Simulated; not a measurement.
**BN: alloy series**

Base system: BN in the zinc blende structure (space group F-43m, No. 216; a = 3.6247 Å).

The other end (x = 1) is GaN in the zinc blende structure (space group F-43m, No. 216): 11.76 Å³/atom, gap 1.54 eV; this end may not be an ambient phase.

Ga replaces a fraction x of B; each row is one arrangement (x, atoms in the cell, starting space group or random), fully relaxed.

The values are results of PBE (PAW; 420 eV plane waves; no spin-orbit coupling), not measurements.

Notes on the quantities. gap character: in this cell's own zone, which can be folded; bowing parameter b of this ordering: Eg = [1−x] Eg[0] + x Eg[1] − b x [1−x].

| change | gap character | bowing parameter b of this ordering | mixing energy |
|---|---|---|---|
| x(Ga) = 0.333, 6 atoms, P3m1 | indirect, Γ → M | 3.7 eV | +0.392 eV/atom |
| x(Ga) = 0.667, 6 atoms, Imm2 | direct at Γ | -0.1 eV | +0.205 eV/atom |
| x(Ga) = 0.75, 8 atoms, Amm2 | direct at Γ | 1.6 eV | +0.260 eV/atom |

These are small ordered cells, not random alloys; other orderings at the same x differ. Whether these cells are dynamically stable was not tested. This is not the structure that GaN has at room temperature and ambient pressure. k-point labels follow each cell's own Brillouin zone.
